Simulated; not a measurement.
What Nb on a Ta site, symmetric start does to Ta

Start from a 12-atom supercell of Ta in the bcc (W type) structure (space group Im-3m, No. 229; a = 3.305 Å) at its relaxed geometry.

Now apply this change: one Ta atom is replaced by Nb, atoms relaxed at fixed cell.

Method: Kohn–Sham DFT with the r2SCAN functional, run with PAW and 500 eV plane waves, no spin-orbit coupling, earlier PAW set. k-mesh 7×7×5 (Γ-centred); smearing 0.05 eV (Fermi–Dirac).

- Pressure: 0.0 GPa (base -0.1 GPa)
- Energy gained by relaxation: 0.01 eV
- Largest displacement of a host atom from its site in the perfect cell: 0.02 Å
- Mean distance from the defect site to its nearest host atoms: 2.86 Å (base 2.86 Å)

Cost of the whole job for the changed cell (relaxation, final SCF and bands): roughly 8 core-minutes.

The cell is small, so the values are those of an ordered compound at a high defect concentration; dilute-limit values will differ. The defect started on the symmetric site and kept its symmetry, so it may sit on a saddle. All final runs are without spin polarisation. The defect cell is not spin-polarised.
